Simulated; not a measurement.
The parent structure is Eu in the bcc (W type) structure (space group Im-3m, No. 229; ferromagnetic).

```
CELL_PARAMETERS angstrom
     -2.19193     2.19193     2.19193
      2.19193    -2.19193     2.19193
      2.19193     2.19193    -2.19193
ATOMIC_POSITIONS crystal
  Eu 0.00000 0.00000 0.00000
```

Cartesian axes are those of the cell as printed.

The values are results of DFT with PBE, PAW potentials and a 420 eV plane-wave cutoff, spin-orbit coupling left out, not measurements.

Before the change:

The magnetic state is ferromagnetic and the shortest interatomic distance is 3.797 Å. The largest site moment is 7.01 μB.

One thing is altered: a free-standing slab of 2 layers (2 atoms, 1 a layer) is cut normal to [110], with 15 Å of vacuum and the in-plane cell held at bulk.

Q: What does the calculation give for the excess energy per area of both faces, magnetic state, shortest interatomic distance and largest site moment after the change?

A: The excess energy per area of both faces (slab less bulk energy over the cell's area: twice a surface energy) amounts to 0.99 J/m²; the magnetic state stays ferromagnetic; the shortest interatomic distance falls by 0.127 Å to 3.670 Å; the largest site moment is nearly the same (7.01 μB against 7.05 μB).

The magnetic state is the one reached from the starting moments; the real material's order can differ, and small cells can't hold many antiferromagnetic ones. The state of the 4f shell was not checked for lower solutions. The excess energy carries the mismatch between the slab's and the bulk's meshes. Stability against distortions was not tested.
